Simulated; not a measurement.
# How the smallest direct gap on the k points sampled of fluorite PbF2 (high-temperature phase) moves with the method

No measured value is used here.

```tsv
level (code)	value (eV)
LDA+SOC	___
PBE+SOC	4.18
PBEsol+SOC	___
r²SCAN+SOC	___
PBE0	6.59
r²SCAN0	6.95
Hartree–Fock	12.73
G0W0@HSE06	7.68
G0W0@PBE	6.94
```

What belongs in the gaps?


- LDA+SOC, value (eV): 4.04
- PBEsol+SOC, value (eV): 4.08
- r²SCAN+SOC, value (eV): 4.66

At these levels the smallest gap is indirect and lower: LDA+SOC 3.89, PBE+SOC 4.04, PBEsol+SOC 3.94, r²SCAN+SOC 4.52, PBE0 6.45, r²SCAN0 6.82, Hartree–Fock 12.64, G0W0@HSE06 7.53, G0W0@PBE 6.77 eV. Computed values are for a static lattice. Spin–orbit coupling is included only where a level's name says +SOC; with heavier elements it mostly lowers gaps and can invert bands.  G0W0@HSE06, G0W0@PBE: filled d or f shells below the valence bands can shift G0W0 gaps through exchange with them, which wasn't tested here. G0W0@HSE06: GW on a hybrid start was not checked against another program. Values are at the measured cell. Cutoffs and k meshes differ between the levels. The program's density-functional and Hartree–Fock values are scalar-relativistic unless marked +SOC, with PAW data made under PBE.
